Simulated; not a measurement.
**A computed series for Mg: response to strain**

The parent structure is Mg in the hcp (Mg type) structure (space group P6_3/mmc, No. 194; a = 3.1751 Å, c = 5.1628 Å; relaxed with 0.1 eV smearing). Axes: x lies along a and z along c of the hexagonal cell.

Strains are applied to the cell and any free atomic positions relax; under biaxial strain the out-of-plane vector relaxes too.

All numbers come from an electronic-structure code, PBEsol, PAW, cutoff 420 eV, scalar-relativistic without spin-orbit coupling.

Candidates:
(a) biaxial strain −2.00 %, plane normal [001], relaxed out of plane
(b) biaxial strain −2.50 %, plane normal [001], relaxed out of plane
(c) biaxial strain −1.00 %, plane normal [001], relaxed out of plane
(d) biaxial strain +2.50 %, plane normal [001], relaxed out of plane
(e) biaxial strain +1.00 %, plane normal [001], relaxed out of plane

Order them by out-of-plane strain, highest first.

(b) biaxial strain −2.50 %, plane normal [001], relaxed out of plane (+1.32 %), (a) biaxial strain −2.00 %, plane normal [001], relaxed out of plane (+1.07 %), (c) biaxial strain −1.00 %, plane normal [001], relaxed out of plane (+0.55 %), (e) biaxial strain +1.00 %, plane normal [001], relaxed out of plane (-0.60 %), (d) biaxial strain +2.50 %, plane normal [001], relaxed out of plane (-1.57 %)

Stability against distortions was not tested.
